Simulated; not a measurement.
Response to strain in Se

Consider Se (space group P3_121, No. 152; made of chains).

```
CELL_PARAMETERS angstrom
      4.50658     0.00000     0.00000
     -2.25329     3.90281     0.00000
      0.00000     0.00000     4.98884
ATOMIC_POSITIONS crystal
  Se 0.21689 0.00000 0.83333
  Se 0.00000 0.21689 0.16667
  Se 0.78311 0.78311 0.50000
```

Cartesian axes are those of the cell as printed.

Strains are applied to the cell and any free atomic positions relax; under biaxial strain the out-of-plane vector relaxes too; under stress the whole cell relaxes.

Computed with plane-wave PAW DFT at the r2SCAN level (unnamed code 500 eV), no spin-orbit coupling, earlier PAW set.

Notes on the quantities. energy relative to the base: free energy F.

```json
[
 {"change": "base", "electron mass": "0.18 mₑ along c, 0.43 mₑ across (at H)", "smallest direct gap": "1.55 eV", "energy relative to the base": "0 meV/atom", "band gap": "1.33 eV", "volume per atom": "29.25 Å³"},
 {"change": "biaxial strain +0.93 %, plane normal [001], relaxed out of plane", "electron mass": "0.19 mₑ out of plane, 0.47 mₑ in plane (at H)", "smallest direct gap": "1.61 eV", "energy relative to the base": "–", "band gap": "1.39 eV", "volume per atom": "29.71 Å³"},
 {"change": "biaxial strain +3.40 %, plane normal [001], relaxed out of plane", "electron mass": "0.21 mₑ out of plane, 0.57 mₑ in plane (at H)", "smallest direct gap": "1.78 eV", "energy relative to the base": "–", "band gap": "1.55 eV", "volume per atom": "30.98 Å³"},
 {"change": "isotropic strain −1.55 %", "electron mass": "0.18 mₑ along c, 0.39 mₑ across (at H)", "smallest direct gap": "1.65 eV", "energy relative to the base": "+3.9 meV/atom", "band gap": "1.40 eV", "volume per atom": "27.91 Å³"},
 {"change": "isotropic strain +2.86 %", "electron mass": "0.17 mₑ along c, 0.51 mₑ across (at H)", "smallest direct gap": "1.33 eV", "energy relative to the base": "+12 meV/atom", "band gap": "1.16 eV", "volume per atom": "31.83 Å³"},
 {"change": "isotropic strain +4.95 %", "electron mass": "0.17 mₑ along c, 0.58 mₑ across (at H)", "smallest direct gap": "1.17 eV", "energy relative to the base": "+33 meV/atom", "band gap": "1.01 eV", "volume per atom": "33.81 Å³"},
 {"change": "uniaxial strain ε_zz = +1.90 %", "electron mass": "0.16 mₑ along z, 0.42 mₑ across (at H)", "smallest direct gap": "1.34 eV", "energy relative to the base": "+2.6 meV/atom", "band gap": "1.16 eV", "volume per atom": "29.80 Å³"},
 {"change": "tensor shear ε_yz = −0.76 %", "electron mass": "0.42 mₑ along x, 0.45 mₑ along y, 0.18 mₑ along z (off the base's special points)", "smallest direct gap": "1.56 eV", "energy relative to the base": "+0.3 meV/atom", "band gap": "1.31 eV", "volume per atom": "29.25 Å³"},
 {"change": "uniaxial stress, 0.5 GPa tension along z", "electron mass": "0.17 mₑ along z, 0.41 mₑ across (at H)", "smallest direct gap": "1.43 eV", "energy relative to the base": "+0.4 meV/atom", "band gap": "1.24 eV", "volume per atom": "29.14 Å³"}
]
```

Effective masses come from finite differences of ±0.01 Å⁻¹. Stability under load was not tested beyond the relaxation. No dispersion term is included, though the crystal is made of layers, chains or molecules, so its spacings can come out too wide. k-point labels follow each cell's own Brillouin zone.
